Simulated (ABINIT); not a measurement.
Worked example: self-consistent single point of BP (R3m, 2 atoms in the cell) in ABINIT.

Method of the run: PBE, norm-conserving pseudopotentials (PseudoDojo nc-sr-05 PBE standard) (plane waves; ABINIT).

The change in words: lattice scaled by 0.98; ngkpt: 7 7 7 → 27 27 27. Reference geometry:
```
CELL_PARAMETERS angstrom
      0.00000     2.28135     2.28135
      2.28135     0.00000     2.28135
      2.28135     2.28135     0.00000
ATOMIC_POSITIONS crystal
  B  0.00633 0.00633 0.00633
  P  0.25000 0.25000 0.25000
```

Reference input (self-consistent single point, DFT, PBE, plane waves, norm-conserving pseudopotentials (PseudoDojo nc-sr-05 PBE standard)): pseudos = [B.upf, P.upf]; ecut = 38 Ha; ixc = 11; occopt = 3; tsmear = 0.00183747 Ha; ngkpt = 7 7 7; nshiftk = 1; shiftk = 0 0 0; potentials = PseudoDojo nc-sr-05 PBE standard; nband = 9; kptopt = 1; nstep = 80. This run's input differs from it in these lines:

```diff
@@ -3,3 +3,3 @@
 pseudos "B.upf, P.upf"
-acell 6.0968538404 6.0968538404 6.0968538404
+acell 5.9749167635 5.9749167635 5.9749167635
 rprim
@@ -7,3 +7,3 @@
          0.7071067812    0.0000000000    0.7071067812
-         0.7071067812    0.7071067812    0.0000000000
+         0.7071067812    0.7071067812   -0.0000000000
 natom 2
@@ -21,3 +21,3 @@
 kptopt 1
-ngkpt 7 7 7
+ngkpt 27 27 27
 nshiftk 1
```

Log, with long lists cut:

```
--- !BeginCycle
solver: {iscf: 7, nstep: 80, nline: 4, wfoptalg: 0, }
tolerances: {toldfe: 1.00E-09, }
...

     iter   Etot(hartree)      deltaE(h)  residm     vres2
 ETOT  1  -9.8632142491458    -9.863E+00 8.844E-02 1.492E+02
 ETOT  2  -9.8900164051174    -2.680E-02 1.012E-01 2.831E+01
 ETOT  3  -9.8947270346560    -4.711E-03 1.698E-02 1.623E-01
 ETOT  4  -9.8947484810695    -2.145E-05 6.524E-03 3.037E-03
 ETOT  5  -9.8947486506358    -1.696E-07 5.788E-03 5.522E-05
 ETOT  6  -9.8947486532490    -2.613E-09 4.151E-03 7.313E-07
 ETOT  7  -9.8947486532839    -3.494E-11 5.384E-03 2.417E-08
 ETOT  8  -9.8947486532849    -9.823E-13 1.806E-03 6.271E-10
 At SCF step    8, etot is converged :
  for the second time, diff in etot=  9.823E-13 < toldfe=  1.000E-09

 Cartesian components of stress tensor (hartree/bohr^3)
  sigma(1 1)= -3.12315118E-04  sigma(3 2)= -7.11038496E-05
  sigma(2 2)= -3.12315118E-04  sigma(3 1)= -7.11038496E-05
  sigma(3 3)= -3.12315118E-04  sigma(2 1)= -7.11038496E-05

 ----iterations are completed or convergence reached----

 reduced coordinates (array xred) for    2 atoms
       0.006327000000      0.006327000000      0.006327000000
       0.250000000000      0.250000000000      0.250000000000
 cartesian forces (eV/Angstrom) at end:
    1     -0.64164357799891    -0.64164357799891    -0.64164357799891
    2      0.64164357799891     0.64164357799891     0.64164357799891
 frms,max,avg= 6.4164358E-01 6.4164358E-01   5.698E-09  5.698E-09  5.698E-09 e/A
   [... lines left out ...]
 Fermi (or HOMO) energy (hartree) =   0.31097   Average Vxc (hartree)=  -0.40658
   [... lines left out ...]
total_energy        : -9.89474865328491E+00
total_energy_eV     : -2.69249803802754E+02
band_energy         :  3.28968593518588E-01
...

-Cartesian components of stress tensor (GPa)         [Pressure=  9.1886E+00 GPa]
- sigma(1 1)= -9.18862645E+00  sigma(3 2)= -2.09194713E+00
- sigma(2 2)= -9.18862645E+00  sigma(3 1)= -2.09194713E+00
- sigma(3 3)= -9.18862645E+00  sigma(2 1)= -2.09194713E+00

 Calculation completed.
```

The run converged in 8 iterations. Against the reference run the free energy rises by 13.0 meV/atom, the pressure goes from -1.35 to 9.19 GPa, the largest force goes from 1.005 to 1.111 eV/Å and the gap on the mesh goes from 1.033 to 0.945 eV.

The starting cell has typed, rounded lattice constants, without a prior relaxation at this level. Its lattice was rescaled by up to half a per cent. One atom was moved a little off its site on purpose. For this run, on top of that: lattice scaled by 0.98. With a pressure of about 9 GPa the cell is away from its equilibrium volume at this level. Forces in this geometry exceed 1 eV/Å.

Cost on one core of a shared machine: roughly 9 min.
